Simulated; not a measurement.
# PbSe (Cmcm, No. 63, 4 atoms in the cell; start mp-1063670; high-pressure phase, here relaxed at zero pressure): properties by level of theory

| level (code) | volume per atom (Å³/atom) | enthalpy of formation (eV/atom) |
|---|---|---|
| PBEsol | 27.62 | -0.488 |
| PBE-D3(BJ) | 28.06 | -0.518 |
| r²SCAN-D4 | 28.82 | -0.641 |
| r²SCAN+rVV10 | 28.41 | -0.634 |

Caveats: a distance lies near a switch of the dispersion term, which can move the cell (PBE-D3(BJ)); the relaxation could not lower the start's symmetry, so the cell can be a saddle point above a distorted one (PBEsol, PBE-D3(BJ), r²SCAN-D4, r²SCAN+rVV10). The program's density-functional and Hartree–Fock values are scalar-relativistic unless marked +SOC, with PAW data made under PBE.

The computed numbers hold no vibrational or temperature effects.

A start named mp-… is a Materials Project structure, which need not be a measured phase.

The program is a quantum-chemistry and plane-wave code.
